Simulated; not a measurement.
System: WSe₂ (P-6m2, No. 187, 9 atoms in the cell: a stack of three layers with a wide vacuum gap between it and its periodic images, not bulk WSe₂; start mp-1025572; a measured phase of this formula has another space group). Method: PBEsol (plane waves, PAW).

Settings: plane-wave cutoff 520 eV, 12×12×2 k mesh (along the axes of the cell as run), Fermi–Dirac smearing 0.01 eV, no spin polarisation, scalar-relativistic PAW data made under PBE.

Cell (relaxed at this level):

WSe2 is taken in the hexagonal space group P-6m2 (No. 187), Pearson symbol hP9. Conventional cell: a = b = 3.271 Å, c = 29.182 Å, α = β = 90.00°, γ = 120.00°. W1 on 1e sees 6 Se at 2.524 Å (trigonal prismatic). W2 on 2h is surrounded by 6 Se at 2.522 to 2.524 Å (trigonal prismatic). Se1 on 2h is surrounded by 3 W at 2.524 Å (trigonal pyramidal). Se2 on 2i is coordinated by 3 W at 2.524 Å (trigonal pyramidal). Se3 on 2i has 3 W at 2.522 Å (trigonal pyramidal). (Neighbours: up to the widest gap in distance over summed covalent radii, below 1.35, at either atom; cation-cation and far metal-metal contacts left out.)

**Question.** Predict the band gap and direct gap at Γ.

**Answer.** 
- band gap = 1.25 eV (on the SCF k mesh)
- direct gap at Γ = 2.89 eV

Note: the relaxation could not lower the start's symmetry, so the cell can be a saddle point above a distorted one; the level has no dispersion term, so the spacing of the three layers rests on weak binding, and the length c mostly reflects the vacuum of the start, not an equilibrium stacking.

Spin–orbit coupling is not included.

Computed values are for the static lattice.

A start named mp-… is a Materials Project structure, which need not be a measured phase.

The program is a first-principles code.
